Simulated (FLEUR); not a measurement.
A self-consistent single point of ScBPt3 (P1, 5 atoms in the cell) with FLEUR.

Method: FLEUR with PBEsol, all-electron FLAPW (FLEUR), scalar-relativistic valence.

The change in words: atoms moved at random. Reference geometry:
```xyz
5
Lattice="4.2703 0.0000 0.0000 0.0000 4.2703 0.0000 0.0000 0.0000 4.2703" Properties=species:S:1:pos:R:3 pbc="T T T"
Sc     0.0000     0.0000     0.0000
B      2.1351     2.1351     2.1351
Pt     0.0000     2.1351     2.1351
Pt     2.1351     0.0000     2.1351
Pt     2.1351     2.1351     0.0000
```

Reference input (self-consistent single point, DFT, PBEsol, all-electron FLAPW (FLEUR), scalar-relativistic valence): Kmax = 4.4 1/bohr; GmaxXC = 17.6 1/bohr; xcFunctional = PBEs; jspins = 1; l_soc = F; mode = gauss; fermiSmearingEnergy = 0.00183747 Htr; mesh (inpgen div1-3) = 5 5 5; inpgen gamma flag = false; Gmax = 17.6 1/bohr; numbands = 0; maxIterBroyd = 25. This run's input differs from it in these lines:

```diff
@@ -10,7 +10,7 @@
 5
-21 0.0000000000 0.0000000000 0.0000000000
-5 0.5000000000 0.5000000000 0.5000000000
-78 0.0000000000 0.5000000000 0.5000000000
-78 0.5000000000 0.0000000000 0.5000000000
-78 0.5000000000 0.5000000000 0.0000000000
+21 0.0105450000 0.0007240000 0.0047220000
+5 0.4948840000 0.4945010000 0.4996620000
+78 0.0029050000 0.4830160000 0.5054300000
+78 0.4962820000 0.0058910000 0.4971440000
+78 0.4953840000 0.5158680000 -0.0069580000
 
@@ -94,3 +94,3 @@
       <atomGroup species="Scandium (Sc)">
-         <relPos label="                   1">.0000000000 .0000000000 .0000000000</relPos>
+         <relPos label="                   1">.0105450000 .0007240000 .0047220000</relPos>
          <force calculate="T" relaxXYZ="TTT"/>
@@ -98,3 +98,3 @@
       <atomGroup species="Boron (B)">
-         <relPos label="                   2">1.000/2.000 1.000/2.000 1.000/2.000</relPos>
+         <relPos label="                   2">.4948840000 .4945010000 .4996620000</relPos>
          <force calculate="T" relaxXYZ="TTT"/>
@@ -102,5 +102,11 @@
       <atomGroup species="Platinum (Pt)">
-         <relPos label="                   3">.0000000000 1.000/2.000 1.000/2.000</relPos>
-         <relPos label="                   4">1.000/2.000 .0000000000 1.000/2.000</relPos>
-         <relPos label="                   5">1.000/2.000 1.000/2.000 .0000000000</relPos>
+         <relPos label="                   3">.0029050000 .4830160000 -.4945700000</relPos>
+         <force calculate="T" relaxXYZ="TTT"/>
+      </atomGroup>
+      <atomGroup species="Platinum (Pt)">
+         <relPos label="                   4">.4962820000 .0058910000 .4971440000</relPos>
+         <force calculate="T" relaxXYZ="TTT"/>
+      </atomGroup>
+      <atomGroup species="Platinum (Pt)">
+         <relPos label="                   5">.4953840000 -.4841320000 -.0069580000</relPos>
          <force calculate="T" relaxXYZ="TTT"/>
```

Output (repeated stretches shortened):

```
 Iteration:     1   Distance:      19.12746205 me/bohr^3
 Iteration:     2   Distance:      16.27028456 me/bohr^3
 Iteration:     3   Distance:       6.41669429 me/bohr^3
 Iteration:     4   Distance:       5.40320789 me/bohr^3
 Iteration:     5   Distance:       2.54446929 me/bohr^3
   [... 13 lines left out ...]
 Iteration:    19   Distance:       0.00005797 me/bohr^3
 Iteration:    20   Distance:       0.00004608 me/bohr^3
 Iteration:    21   Distance:       0.00001439 me/bohr^3
 Iteration:    22   Distance:       0.00000276 me/bohr^3
 Reset of history
 Run finished successfully
 Stop message:
   Structural relaxation: new displacements generated

[file out, last iteration]
             iter=     23
[...]
          total density-effective poten   -9.8524329753E+04
          total charge density-energy d   -1.0984753810E+03
 Updated energy parameters for spin:           1
[...]
 fermi energy and band-weighting factors:

[...]
FERMIE:
          first approx. to ef    (T=0)  :   0.453776 htr   (energy of the highest occ. eigenvalue)
          number of occ. states  (T=0)  :       1954
          first approx. to seigv (T=0)  : -22.554210 htr
          sum of weights of occ. states :  31.008000
          sum of semicore charge        :   0.000000 e
          fermi energy=   0.45356 har   work function= -12.34211 ev
          number of valence electrons=  62.00000
   [... lines left out ...]
          total moment                 =     0.00000
 Direct bandgap for spin            1 :    8.0485792659109601E-003  Htr
   [... lines left out ...]
 -->  5    0.45432  6.27256  7.44325  0.02788   14.20525
          total charge for spin  1=   62.000000
          interst. charge =       8.955301
          mt charge=              9.432113    0.993239   14.206839   14.207255
          mt charge=             14.205253
          total charge  =   62.000000
               n    l     j    energy       weight
          atom type    1  (spin 1)
          0.00000000  electrons lost from core.
```

The run converged in 22 iterations. FLEUR gives forces in its relaxation mode, with a further iteration, so its stop message speaks of a relaxation. Against the reference run the total energy goes up by 2.9 meV/atom and the largest force goes from 0.000 to 0.690 eV/Å.

The starting cell comes from a database of computed structures (which also holds hypothetical and non-ambient phases and stackings), without a prior relaxation at this level. Its lattice was rescaled by a random factor within 2.5 % of one. For this run, on top of that: atoms moved at random. Spin-orbit coupling is off. Spin polarisation is off. Values depend on the basis (sphere radii, cutoffs, local orbitals), which need not be converged. The log's line on a gap gives a spacing of levels on this mesh, which the program prints for metals too.

Cost on one core of a shared machine: roughly 20 min.
